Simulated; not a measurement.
## TiSe2: element substitutions

The reference is TiSe₂ in the CdI2 type structure (space group P-3m1, No. 164; a = 3.4810 Å, c = 5.8719 Å; layered, stacked along the Cartesian z axis).

Each row replaces one element on all its sites; cell and atoms are relaxed.

Computed with PBE-D3(BJ), no spin-orbit coupling.

Only one of these has a band gap. Which?
(A) Se → S
(B) Se → O
(C) Se → As

B, Se → O. Computed: Se → O: 2.51 eV; Se → As: zero; Se → S: zero

No phonon test of stability was made. As relaxed here, TiO2 and TiAs2 are hypothetical phases, not in the database extracts checked. All final runs are without spin polarisation. TiAs2 has a high density of states at the Fermi level and may be magnetic at this level. The zero or small gap of TiS2 can change with the level of theory.
